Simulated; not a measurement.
A calculation on AlB2-type AlB2 returned lattice constant a 2.974 Å, lattice parameter c 3.231 Å, cohesive energy 6.18 eV/atom.

For reference: lattice constant a 3.006 Å (measured, 300 K, no zero-point or thermal correction, Al-deficient sample, Al0.89B2; as tabulated in Loa et al. (2002), arXiv:cond-mat/0206051); lattice parameter c 3.255 Å (measured, 300 K, no zero-point or thermal correction, Al-deficient sample, Al0.89B2; as tabulated in Loa et al. (2002), arXiv:cond-mat/0206051).

Q: Which level of theory produced these numbers?
A. r²SCAN
B. PBE0
C. LDA
D. Hartree–Fock

A: C, LDA

The others give: PBE0 2.992 Å, 3.269 Å, 5.33 eV/atom; Hartree–Fock 3.016 Å, 3.318 Å, 3.32 eV/atom; r²SCAN 2.993 Å, 3.270 Å, 5.37 eV/atom.

Unless a cell is named, each level is at its own relaxed cell (Hartree–Fock 8.71, LDA 8.25, PBE0 8.45, r²SCAN 8.45 Å³/atom).

The program's density-functional and Hartree–Fock values are scalar-relativistic unless marked +SOC, with PAW data made under PBE.
